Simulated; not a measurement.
# By hand: energy of one form of HC over another

Subject: the energy of one form of HC over another. Both are molecular crystals of fulvene, C₆H₆ (not benzene), with four molecules in the cell. The value is E(A) − E(B), in meV per atom.

A: HC (P2₁2₁2₁), 48 atoms in the cell; this is a structure built by hand that this text hasn't matched to a measured one. Conventional cell: a = 5.381 Å, b = 5.776 Å, c = 15.237 Å, α = 90.00°, β = 90.00°, γ = 90.00°.

B: HC (P2₁/c), 48 atoms in the cell; this is a structure built by hand that this text hasn't matched to a measured one. Conventional cell: a = 11.6550 Å, b = 5.3757 Å, c = 7.7577 Å, α = γ = 90.00°, β = 92.47°.

The program with PAW potentials; structures come from PBE+D3(BJ) relaxations, nuclei static, no net charge. The program runs with its default PAW set. Other levels take these structures. The lattices are those relaxed with PBE+D3(BJ), so at other levels the solids can be strained. Larger cells are relaxed from a start prepared with the learned potential CHGNet, on a coarser mesh till forces fall under 0.03 eV/Å, which some starts already meet. A dispersion term (D3(BJ), or D4 for r2SCAN) was computed beside these levels and is taken off wherever the name lacks it.

Total energies of the cells in eV, at zero smearing width. They compare only within one column; the weights balance every element.

| cell | atoms | weight | r2SCAN |
|---|---|---|---|
| A: HC (P2₁2₁2₁) | 48 | +1 | -6417.68591 |
| B: HC (P2₁/c) | 48 | −1 | -6417.64411 |

r2SCAN: (-6417.68591) − (-6417.64411) = -0.042 eV; dividing by 48 atoms gives -1 meV/atom.
